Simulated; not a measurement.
Amorphous Si20B10N30Hf, 61 atoms at 2.78 g/cm³, one PBE-relaxed geometry, zone centre. Methods: PBE, scalar-relativistic without spin-orbit coupling; r2SCAN, scalar-relativistic without spin-orbit coupling; HSE06, scalar-relativistic without spin-orbit coupling. PBE was run without spin polarisation, r2SCAN and HSE06 with it. Both of the latter ended with antiparallel local moments (total zero, absolute sum 1.6 μB per cell), so their differences from PBE hold the effect of spin as well as that of the functional. Plane waves to 420 eV (r2SCAN 500 eV); exact exchange is cut at the cell's faces. The usual formal charges leave 24 electrons over, so the level spacing at the Fermi energy parts defect or band states and needn't be the band gap.

The cell was made by melting and quenching with the CHGNet potential and then relaxed with DFT. N atoms were pushed apart under 1.9 Å during the dynamics, to hinder bonds among them. The hot cell started wider than the set density and was brought back towards it in steps. It is the lowest in DFT energy of 2 quenches. It is a model cell: composition and starting density were chosen by hand, and all elements were melted together. No dispersion term was used. Its density started from a set value of 2.70 and ended at 2.78 g/cm³. The simulated quench (nominally 760 K/ps over its main leg) is rapid and tends to freeze in more defects than a deposited or slowly cooled glass has. One small periodic cell is one sample of the glass; other quenches scatter about these values. Volume and shape were free in the relaxation. On a 2×2×2 Γ-centred mesh force components of up to 0.29 eV/Å stay, since the relaxation ran on the zone centre alone.

The relaxation ran on the zone centre alone. At PBE the level spacing at the Fermi energy is 0.38 eV on a 2×2×2 Γ-centred mesh, and the spacing at the zone centre alone 0.61 eV.

Question: What zone-centre spacing does r2SCAN give, roughly?

Answer: 0.93 eV (+0.32 eV against PBE).

Question: What zone-centre spacing does HSE06 give, roughly?

Answer: 1.45 eV (+0.84 eV against PBE).

The highest filled and the lowest empty state spread over these numbers of atoms (participation numbers): PBE: 20.9 and 12.6; r2SCAN: 15.2 and 10.4; HSE06: 14.2 and 9.0.
